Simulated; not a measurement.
Cost and result by functional for the surface energy of the (110) surface of antifluorite Mg2Si in its 1x1 cell (cut with top plane 2 Mg + Si, bottom plane 2 Mg + Si), outermost plane spacing 2.25 Å in the ideal cut, in the program (plane waves, PAW). Single points on the PBE structure, on one kind of machine; costs are rough ratios of the slab run's core time (references not counted) to the cheapest single point. r2SCAN's cost holds its higher cutoff (500 against 420 eV). Differences are taken against HSE06 for comparison alone: no measured value is at hand, so the table doesn't rank accuracy. HSE06 ran on a coarser k-mesh, which lowers its cost and carries part of its shift.

Model: 18-atom slab, Mg12Si6, 11.2 Å thick at the start, 6x4x1 mesh, Fermi-Dirac 0.025 eV, dipole correction, all atoms relaxed; start symmetry kept, larger cells not searched; no spin, no spin-orbit, no U. These notes are the PBE run's.

```json
[
 {"functional": "PBEsol", "relative cost": "1", "surface energy (J/m²)": "0.86", "less HSE06 (J/m²)": "0.00"},
 {"functional": "LDA", "relative cost": "1", "surface energy (J/m²)": "0.89", "less HSE06 (J/m²)": "0.03"},
 {"functional": "RPBE", "relative cost": "1", "surface energy (J/m²)": "0.72", "less HSE06 (J/m²)": "-0.14"},
 {"functional": "r2SCAN", "relative cost": "3", "surface energy (J/m²)": "0.89", "less HSE06 (J/m²)": "0.03"},
 {"functional": "HSE06", "relative cost": "20", "surface energy (J/m²)": "0.86", "less HSE06 (J/m²)": "0.00"},
 {"functional": "PBE (the relaxed run's value)", "relative cost": "–", "surface energy (J/m²)": "0.79", "less HSE06 (J/m²)": "-0.08"}
]
```

The values span 0.17 J/m², while the single points' costs differ by a factor of roughly 20. Differences are of unrounded values.

The program is an electronic-structure code.
